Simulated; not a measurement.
AlB2-type AlB2, treated with r²SCAN (plane waves, PAW).

Settings: plane-wave cutoff 600 eV, 18×18×12 k mesh (along the axes of the cell as run), Fermi–Dirac smearing 0.1 eV, finite displacements, scalar-relativistic PAW data made under PBE.

Computed at the level's own relaxed cell.

AlB$_{2}$ is modelled in the hexagonal space group P6/mmm (No. 191), Pearson symbol hP3. Conventional cell: a = b = 2.9926 Å, c = 3.2704 Å, α = β = 90.00°, γ = 120.00°. Al on 1a has 12 B at 2.379 Å and 6 Al at 2.993 Å. B on 2d sees 3 B at 1.728 Å and 6 Al at 2.379 Å. (Neighbours: up to the widest gap in distance over summed covalent radii, below 1.35, at either atom; cation-cation and far metal-metal contacts left out.)

Harmonic phonon frequencies (cm⁻¹; i marks an imaginary mode):

```tsv
q point	frequencies
Γ	0 0 0 299 299 425 504 987 987
M	197 208 333 381 400 459 837 839 911
A	171 171 185 185 433 459 520 1017 1017
```

No imaginary mode appears at these points.
